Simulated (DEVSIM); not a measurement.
**illuminated CdTe p-on-n cell, one wavelength**

System: illuminated CdTe p-on-n cell, one wavelength, at 300 K.

| layer (left to right) | material | thickness (μm) | Nd (cm⁻³) | Na (cm⁻³) | τn (s) | τp (s) | absorption coefficient (cm⁻¹) |
|---|---|---|---|---|---|---|---|
| 1 | CdTe | 0.140 | - | 1.7e18 | 2.4e-8 | 1.2e-8 | 9100 |
| 2 | CdTe | 4.70 | 6.6e16 | - | 5.1e-8 | 5.1e-8 | 9100 |

Left contact: ohmic, minority electron recombination velocity 7000 cm/s. Right contact: ohmic, minority hole recombination velocity 8000 cm/s. Voltage is applied to the left contact. Recombination: SRH at mid-gap, radiative, Auger. Light enters at the left, 1.2e18 photons cm⁻² s⁻¹, one pass, no reflection. Mobility is constant in doping.

This is a model device: material constants are rounded textbook-type values typed into the input, and sizes, dopings and lifetimes were drawn at random. Values at 300 K.

```csv
parameter,CdTe
gap (eV),1.5
affinity (eV),4.28
permittivity,10.2
Nc (cm⁻³),8e17
Nv (cm⁻³),1.8e19
μn (cm²/Vs),1000
μp (cm²/Vs),80
B (cm³/s),1e-10
Cn (cm⁶/s),1e-30
Cp (cm⁶/s),1e-30
```

Simulated with DEVSIM: 1D drift-diffusion, Boltzmann statistics, complete ionisation; no tunnelling, impact ionisation, image-force lowering or self-heating.

The potential step across the device at zero bias is 1.374 V and the largest field in the device at zero bias is 180000 V/cm. The dark forward voltage at 1 A/cm² is 1.176 V and the dark forward voltage at 100 A/cm² is 1.310 V. The short-circuit current comes out as 150 mA/cm². The open-circuit voltage comes out as 1.125 V. The fill factor comes out as 0.87 and the largest power is 147 mW/cm². The share of generated pairs collected at short circuit comes out as 0.790.

Small-signal capacitance in reverse bias (quasi-static):

```
V (V)  C (nF/cm²)
-----  ----------
-0.04        58.1
-0.1         56.9
-0.2         55.0
-0.3         53.2
-0.4         51.7
-0.6         48.9
-0.8         46.5
-1           44.5
-1.3         41.9
-1.6         39.7
-2           37.2
```

Current under light (generator sign):

```
V (V)  J (mA/cm²)
-----  ----------
0.00          150
0.18          150
0.38          149
0.58          149
0.78          148
0.98          146
1.00          145
1.02          144
1.04          140
1.06          133
1.08          119
1.10         88.8
1.12         24.7
1.14         -112
```
